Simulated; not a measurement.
# One system, several functionals: KBr (rock salt), {100} plane, cut in the gap of 3.35 Å between BrK and BrK layers, slip along <100>

Plane waves (420 eV; r2SCAN 500 eV), PAW. Every level runs on PBE's geometry and lattice, references too; where a level's own lattice differs, its energies carry a bias. One fault in a tilted cell, atoms relaxed along the normal alone. The height of the stack is held, so the crystal can't open at the fault, which raises the peaks. The relaxation kept the symmetry of its start, so a lower minimum of less symmetry isn't excluded. Γ-centred 6×6×2 mesh, Fermi-Dirac smearing of 0.05 eV. Spin-orbit coupling is left out.

```
level   highest fault energy of the shifts 1/6, 1/3, 1/2 and 2/3 (J/m²)  pressure of the bulk reference at PBE's lattice (GPa)  cost of a single point against PBEsol's (rough)
------  ---------------------------------------------------------------  -----------------------------------------------------  -----------------------------------------------
LDA                                                                0.32                                                   -2.1                                              0.8
PBEsol                                                             0.35                                                   -0.9                                                1
PBE                                                                0.39                                                    0.0                                      like PBEsol
r2SCAN                                                             0.40                                                   -0.6                                                2
```
